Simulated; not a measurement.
Consider Mg2Ge in the anti-fluorite structure (space group Fm-3m, No. 225; a = 6.4212 Å). Axes: x, y, z lie along the cube axes.

All numbers come from PBE/PAW, without spin-orbit coupling.

It is then changed as follows: uniaxial strain ε_zz = −0.50 %, all other strain components held at zero, atoms relaxed at fixed cell.

### Question
Predict the stress tensor and what it implies for the stiffness.

### Answer
Stress of the strained cell less that of the base (GPa, compression positive):
```
   0.11    0.00    0.00
   0.00    0.11    0.00
   0.00    0.00    0.54
```

Then −Δσ_ii/ε with ε = -0.0050 gives relaxed-ion elastic constants: C33 ≈ 108 GPa.

No phonon test of stability was made.
